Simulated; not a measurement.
End structure of the (210) surface of germanium, rebonded: 1 pair of surface atoms bonded, H on every dangling bond (bottom of the slab: not rebonded, H on every dangling bond, free):

```xyz
23
Lattice="5.7600 0.0000 0.0000 -2.8800 6.4399 0.0000 0.0000 0.0000 29.0000" Properties=species:S:1:pos:R:3 pbc="T T T"
Ge     0.1697     0.1745     9.3548
Ge     4.3349     1.9094    10.0586
Ge    -0.0480     3.8387    10.7110
Ge    -1.4357     5.7957    11.3031
Ge     2.8816     1.2716    11.9499
Ge     1.4483     3.2170    12.5871
Ge     2.8801     5.1586    13.2187
Ge     4.3200     0.6440    13.8685
Ge     0.0000     2.5760    14.5125
Ge    -1.4400     4.5079    15.1565
Ge     2.9293    -0.0148    15.7716
Ge     1.4650     1.8870    16.4039
Ge     2.8813     3.7983    17.1252
Ge     1.3899     5.8284    17.7888
Ge     0.2592     1.0809    18.4106
Ge    -1.2768     3.2477    19.0216
Ge    -0.6268     5.7023    19.3182
H      2.3691     5.4617     8.5777
H      1.1929     0.8382     8.3944
H      3.4507     2.3180     8.8452
H      0.8282     4.2113     9.4796
H      3.5737     2.8363    20.2301
H     -0.2213     6.0208    20.7943
```

Model: 23-atom slab, 12.9 Å thick at the start with caps and adatoms (thin: gaps and levels are the slab's own), 6x5x1 mesh, Fermi-Dirac 0.025 eV, dipole correction, single point; no symmetry held, on the structure that PBE left; no spin, no spin-orbit, no U. It is one candidate, not shown to be the stable structure of the face.

Estimate the gap of the slab on its k-mesh that the program with r2SCAN, at the PBE geometry returns for this input.

0.24 eV

What is the computed highest filled level below the top vacuum level (r2SCAN, at the PBE geometry)?

4.78 eV
